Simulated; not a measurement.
A self-consistent single point of BeO (P6_3mc, 4 atoms in the cell) with the unnamed code.

Method: PBE (plane waves, PAW; the unnamed code).

```yaml
crystal:
  lattice:
    - [2.72095, 0.00000, 0.00000]
    - [-1.36048, 2.35642, 0.00000]
    - [0.00000, 0.00000, 4.41934]
  atoms:
    - { symbol: Be, position: [0.33333, 0.66667, 0.00016] }
    - { symbol: Be, position: [0.66667, 0.33333, 0.50016] }
    - { symbol: O, position: [0.33333, 0.66667, 0.37734] }
    - { symbol: O, position: [0.66667, 0.33333, 0.87734] }
```

Reference input (self-consistent single point, DFT, PBE, plane waves, default PAW files): basis.ecutwfc = 420 eV; kpoints.mp_grid.grid = 7 7 4; hamiltonian.xc = pbe; hamiltonian.pseudopotentials = {kind: paw} (the program's default PAW files); scf.occupations.method = fixed. This run's input differs from it in these lines:

Unnamed-code input:
```diff
@@ -12,3 +12,3 @@
 basis:
-  ecutwfc: 420.0
+  ecutwfc: 335.0
 kpoints:
```

Output, abridged:

```
SCF iter   1: F=—  HF=-1326.096709 eV  |F-HF|=—  |Δ(HF+E_count)|=         —  Δρ=9.69e-3  dr2=5.30e-3  ethr=1.77e-3  ⟨swp⟩=5.3  Hψ=1646  notcnv=0  defer=48
all-band conjugate gradients solve this SCF's bands
preconditioner: auto → none
SCF iter   2: F=—  HF=-1326.098074 eV  |F-HF|=—  |Δ(HF+E_count)|=   1.37e-3  Δρ=4.02e-3  dr2=1.26e-3  ethr=3.31e-5  ⟨swp⟩=2.6  Hψ=694  notcnv=0  defer=48
SCF iter   3: F=—  HF=-1326.098672 eV  |F-HF|=—  |Δ(HF+E_count)|=   5.98e-4  Δρ=1.94e-3  dr2=1.52e-4  ethr=7.89e-6  ⟨swp⟩=2.5  Hψ=463  notcnv=0  defer=48
SCF iter   4: F=—  HF=-1326.098895 eV  |F-HF|=—  |Δ(HF+E_count)|=   2.23e-4  Δρ=1.29e-4  dr2=1.28e-6  ethr=9.52e-7  ⟨swp⟩=2.0  Hψ=528  notcnv=0  defer=48
SCF iter   5: F=—  HF=-1326.098768 eV  |F-HF|=—  |Δ(HF+E_count)|=   1.27e-4  Δρ=1.51e-5  dr2=5.23e-8  ethr=6.25e-10  ⟨swp⟩=4.1  Hψ=1527  notcnv=0
SCF iter   6: F=-1326.098768 eV  HF=-1326.098768 eV  |F-HF|=6.64e-11  |Δ(HF+E_count)|=   7.40e-9  Δρ=1.55e-6  dr2=3.23e-10  ethr=3.27e-10  ⟨swp⟩=2.1  Hψ=1002  notcnv=0
SCF 1 converged in 6 iterations: F = -1326.098768 eV  dr2 = 3.23e-10
Free energy (F): -1326.098768 eV
Internal energy: -1326.098768 eV  (E = F + TS)
E sigma→0 (E₀):  -1326.098768 eV
Fermi energy:    5.632722 eV
--- Forces (eV/Å), atoms counted from 1 ---
  atom   1  Be     0.00000000     0.00000000    -0.02461632
  atom   2  Be    -0.00000000     0.00000000    -0.02461632
  atom   3  O      0.00000000     0.00000000     0.02454209
  atom   4  O     -0.00000000    -0.00000000     0.02454209
--- Stress (GPa, compression-positive) ---
       -2.670422       0.000000      -0.000000
        0.000000      -2.670422       0.000000
       -0.000000       0.000000      -2.537309
  P = ⅓ Tr σ = -2.6261 GPa (-26.261 kbar)
  The stress holds the Pulay correction. Without it, at fixed plane waves, as pw.x and ABINIT print it: P = -15.4075 GPa
```

The run converged in 6 iterations. Against the reference run the free energy rises by 77.0 meV/atom, the pressure goes from -2.07 to -2.63 GPa, the largest force stays at 0.025 eV/Å and the gap on the mesh goes from 7.361 to 7.335 eV.

The starting cell comes from a database of computed structures (which also holds hypothetical and non-ambient phases and stackings), without a prior relaxation at this level. Its lattice was rescaled by a random factor within 2.5 % of one. The unnamed code's pressure includes its estimate of the finite-basis (Pulay) stress. Without the estimate this run gives -15.41 GPa. The cutoff lies below the one recommended for these files.
